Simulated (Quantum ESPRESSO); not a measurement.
Output of a Quantum ESPRESSO run (abridged):

```
     Message from routine setup:
     using ibrav=0 with symmetry is DISCOURAGED, use correct ibrav instead
     G-vector sticks info
     --------------------
     sticks:   dense  smooth     PW     G-vecs:    dense   smooth      PW
     Sum        3241    2593    697               138217    98985   13949

     bravais-lattice index     =            0
     lattice parameter (alat)  =      14.2472  a.u.
     unit-cell volume          =    2891.9081 (a.u.)^3
     number of atoms/cell      =           36
     number of atomic types    =            3
     number of electrons       =       224.00
     number of Kohn-Sham states=          116
     kinetic-energy cutoff     =      40.0000  Ry
     charge density cutoff     =     200.0000  Ry
     scf convergence threshold =      1.0E-11
     mixing beta               =       0.7000
     number of iterations used =            8  plain     mixing
     Exchange-correlation= SLA  PW   PSX  PSC
                           (   1   4  10   8   0   0   0)

     crystal axes: (cart. coord. in units of alat)
               a(1) = (   1.000000   0.000000   0.000000 )
               a(2) = (   0.000000   1.000000   0.000000 )
               a(3) = (   0.000000   0.000000   1.000000 )

     reciprocal axes: (cart. coord. in units 2 pi/alat)
               b(1) = (  1.000000  0.000000  0.000000 )
               b(2) = (  0.000000  1.000000  0.000000 )
               b(3) = (  0.000000  0.000000  1.000000 )

     ./mg_pbesol_v1.4.uspp.F.UPF
     Pseudo is Ultrasoft, Zval = 10.0
     Using radial grid of  821 points,  7 beta functions with:
     Q(r) pseudized with  8 coefficients,  rinner =    1.200   1.200   1.200
                                                       1.200   1.200

     ./n_pbesol_v1.2.uspp.F.UPF
     Pseudo is Ultrasoft + core correction, Zval =  5.0
     Using radial grid of  729 points,  4 beta functions with:
   [... lines left out ...]
         5        N      tau(   5) = (   0.6773400   0.1773400   0.3226600  )
         6        N      tau(   6) = (   0.3226600   0.8226600   0.6773400  )
   [... 25 lines left out ...]
        32        O      tau(  32) = (   0.2046200   0.6766500   0.0603400  )
        33        O      tau(  33) = (   0.2953800   0.1766500   0.0603400  )
        34        O      tau(  34) = (   0.7046200   0.8233500   0.9396600  )
        35        O      tau(  35) = (   0.7046200   0.6766500   0.4396600  )
        36        O      tau(  36) = (   0.2953800   0.3233500   0.5603400  )

     number of k points=     4
                       cart. coord. in units 2pi/alat
        k(    1) = (   0.0000000   0.0000000   0.0000000), wk =   0.0740741
        k(    2) = (   0.0000000   0.0000000   0.3333333), wk =   0.4444444
        k(    3) = (   0.0000000   0.3333333   0.3333333), wk =   0.8888889
        k(    4) = (   0.3333333   0.3333333   0.3333333), wk =   0.5925926

     Dense  grid:   138217 G-vectors     FFT dimensions: (  72,  72,  72)

     Smooth grid:    98985 G-vectors     FFT dimensions: (  60,  60,  60)

     Initial potential from superposition of free atoms

     starting charge     222.7990, renormalised to     224.0000
     Self-consistent Calculation

     iteration #  1     ecut=    40.00 Ry     beta= 0.70
     Davidson diagonalization with overlap
     ethr =  1.00E-02,  avg # of iterations =  2.0

     total energy              =   -1430.90695757 Ry
     estimated scf accuracy    <       5.85411365 Ry

     iteration #  2     ecut=    40.00 Ry     beta= 0.70
     Davidson diagonalization with overlap
     ethr =  2.61E-03,  avg # of iterations =  3.0

     total energy              =   -1432.44759924 Ry
     estimated scf accuracy    <       8.04493067 Ry

     iteration #  3     ecut=    40.00 Ry     beta= 0.70
     Davidson diagonalization with overlap
     ethr =  2.61E-03,  avg # of iterations =  3.0

     total energy              =   -1433.69451747 Ry
     estimated scf accuracy    <       0.10092760 Ry

   [... 8 blocks of this kind left out ...]

     iteration # 12     ecut=    40.00 Ry     beta= 0.70
     Davidson diagonalization with overlap
     ethr =  1.11E-13,  avg # of iterations =  2.0

     total energy              =   -1433.77966946 Ry
     estimated scf accuracy    <          1.1E-10 Ry

     iteration # 13     ecut=    40.00 Ry     beta= 0.70
     Davidson diagonalization with overlap
     ethr =  1.00E-13,  avg # of iterations =  3.0
     End of self-consistent calculation

          k = 0.0000 0.0000 0.0000 ( 12293 PWs)   bands (ev):

   -70.8291 -70.8291 -70.8291 -70.8291 -37.8093 -37.8092 -37.8092 -37.8092
   -37.7923 -37.7923 -37.7923 -37.7922 -37.7922 -37.7922 -37.7922 -37.7922
   -23.8123 -23.7317 -23.7317 -23.7317 -23.6942 -23.6942 -23.6942 -23.6801
   -18.2840 -18.2840 -18.2840 -18.2222 -18.2222 -18.2222 -18.1860 -18.1860
   -18.1310 -18.1310 -18.1310 -18.0742 -18.0742 -18.0742 -18.0577 -18.0577
    -8.7108  -8.2092  -7.5708  -7.5708  -7.5708  -7.5291  -7.5291  -7.5291
    -6.2607  -6.2607  -6.2607  -6.0937  -6.0937  -6.0937  -5.8933  -5.8933
    -5.8933  -5.7803  -5.7040  -5.7040  -5.7040  -5.4501  -5.2054  -5.2054
    -5.2054  -5.2048  -5.2048  -5.1373  -5.1373  -5.1373  -5.1366  -5.1366
    -1.1005  -1.1005  -1.1005  -0.9310  -0.9310  -0.7810  -0.7810  -0.7810
    -0.2564  -0.2564  -0.1745  -0.1745  -0.1745   0.0197   0.0197   0.0197
     0.1407   0.1407   0.1407   0.3594   0.3594   0.4107   0.4107   0.4107
     0.5181   0.5181   0.5181   0.6607   0.6607   0.6607   0.6681   0.6681
     0.9924   1.5962   1.6404   1.6404   1.6404   1.7222   1.7222   1.7222
     5.6437   5.6489   5.6491   5.6491

          k = 0.0000 0.0000 0.3333 ( 12401 PWs)   bands (ev):

   -70.8291 -70.8291 -70.8291 -70.8291 -37.8093 -37.8092 -37.8092 -37.8092
   -37.7923 -37.7923 -37.7922 -37.7922 -37.7922 -37.7922 -37.7922 -37.7922
   -23.7935 -23.7537 -23.7236 -23.7215 -23.7055 -23.7023 -23.6895 -23.6818
   -18.2983 -18.2983 -18.2357 -18.2166 -18.2114 -18.2026 -18.1863 -18.1677
   -18.1440 -18.1315 -18.1219 -18.1156 -18.0851 -18.0796 -18.0680 -18.0596
    -8.5360  -8.1362  -8.0806  -7.9001  -7.4781  -7.4321  -7.3304  -7.3270
    -6.3894  -6.3211  -6.3061  -6.1638  -6.0151  -5.9343  -5.8730  -5.8145
    -5.7649  -5.7357  -5.7070  -5.6400  -5.5693  -5.5523  -5.3269  -5.3049
    -5.2169  -5.2112  -5.2034  -5.1776  -5.1696  -5.1509  -5.1375  -5.1370
    -1.1337  -1.1251  -1.0244  -0.8480  -0.8262  -0.7466  -0.7157  -0.6579
    -0.4462  -0.4168  -0.2792  -0.2425  -0.1498  -0.1233  -0.0650  -0.0355
     0.2004   0.2184   0.2455   0.3042   0.3750   0.3966   0.4715   0.5088
   [... lines left out ...]
     highest occupied, lowest unoccupied level (ev):     1.7231    5.5734
!    total energy              =   -1433.77966946 Ry
   [... lines left out ...]

     convergence has been achieved in  13 iterations

     Forces acting on atoms (cartesian axes, Ry/au):

     atom    1 type  1   force =     0.00000000    0.00000000    0.00000000
     atom    2 type  1   force =     0.00000000   -0.00000000   -0.00000000
     atom    3 type  1   force =     0.00000000   -0.00000000    0.00000000
     atom    4 type  1   force =    -0.00000000   -0.00000000    0.00000000
     atom    5 type  2   force =    -0.00033752   -0.00033752    0.00033752
     atom    6 type  2   force =     0.00033752    0.00033752   -0.00033752
   [... 25 lines left out ...]
     atom   32 type  3   force =     0.00242380    0.00102230    0.00202720
     atom   33 type  3   force =    -0.00242380    0.00102230    0.00202720
     atom   34 type  3   force =     0.00242380   -0.00102230   -0.00202720
     atom   35 type  3   force =     0.00242380    0.00102230   -0.00202720
     atom   36 type  3   force =    -0.00242380   -0.00102230    0.00202720

     Total force =     0.016354     Total SCF correction =     0.000005

          total   stress  (Ry/bohr**3)                   (kbar)     P=        3.09
   0.00002103   0.00000000   0.00000000            3.09        0.00        0.00
   0.00000000   0.00002103   0.00000000            0.00        3.09        0.00
   0.00000000   0.00000000   0.00002103            0.00        0.00        3.09

   JOB DONE.
```

Reconstruct the input of this run.

Other spellings and defaults could give the same log, and not every line can be read from it. The input that was run (DFT, PBEsol, plane waves, GBRV 1.5 ultrasoft (PBESOL) pseudopotentials):

```fortran
&control
 calculation = 'scf',
 prefix = 'pwscf',
 outdir = './tmp/',
 pseudo_dir = './',
 tprnfor = .true.,
 tstress = .true.,
/
&system
 ibrav = 0,
 nat = 36,
 ntyp = 3,
 ecutwfc = 40,
 ecutrho = 200,
 occupations = 'fixed',
 nbnd = 116,
/
&electrons
 conv_thr = 1.0e-11,
/
ATOMIC_SPECIES
Mg    24.3050  mg_pbesol_v1.4.uspp.F.UPF
N     14.0070  n_pbesol_v1.2.uspp.F.UPF
O     15.9990  o_pbesol_v1.2.uspp.F.UPF
ATOMIC_POSITIONS crystal
Mg    0.500000000    0.500000000    0.500000000
Mg    0.000000000    0.500000000    0.000000000
Mg    0.000000000    0.000000000    0.500000000
Mg    0.500000000    0.000000000    0.000000000
N     0.677340000    0.177340000    0.322660000
N     0.322660000    0.822660000    0.677340000
N     0.822660000    0.822660000    0.822660000
N     0.177340000    0.177340000    0.177340000
N     0.177340000    0.322660000    0.677340000
N     0.822660000    0.677340000    0.322660000
N     0.322660000    0.677340000    0.177340000
N     0.677340000    0.322660000    0.822660000
O     0.560340000    0.204620000    0.823350000
O     0.439660000    0.795380000    0.176650000
O     0.939660000    0.795380000    0.323350000
O     0.060340000    0.204620000    0.676650000
O     0.060340000    0.295380000    0.176650000
O     0.939660000    0.704620000    0.823350000
O     0.439660000    0.704620000    0.676650000
O     0.560340000    0.295380000    0.323350000
O     0.823350000    0.560340000    0.204620000
O     0.176650000    0.439660000    0.795380000
O     0.323350000    0.939660000    0.795380000
O     0.676650000    0.060340000    0.204620000
O     0.176650000    0.060340000    0.295380000
O     0.823350000    0.939660000    0.704620000
O     0.676650000    0.439660000    0.704620000
O     0.323350000    0.560340000    0.295380000
O     0.204620000    0.823350000    0.560340000
O     0.795380000    0.176650000    0.439660000
O     0.795380000    0.323350000    0.939660000
O     0.204620000    0.676650000    0.060340000
O     0.295380000    0.176650000    0.060340000
O     0.704620000    0.823350000    0.939660000
O     0.704620000    0.676650000    0.439660000
O     0.295380000    0.323350000    0.560340000
K_POINTS automatic
3 3 3  0 0 0
CELL_PARAMETERS angstrom
   7.539270000     0.000000000     0.000000000
   0.000000000     7.539270000     0.000000000
   0.000000000     0.000000000     7.539270000
```

The starting cell comes from a database of computed structures (which also holds hypothetical and non-ambient phases and stackings), without a prior relaxation at this level.
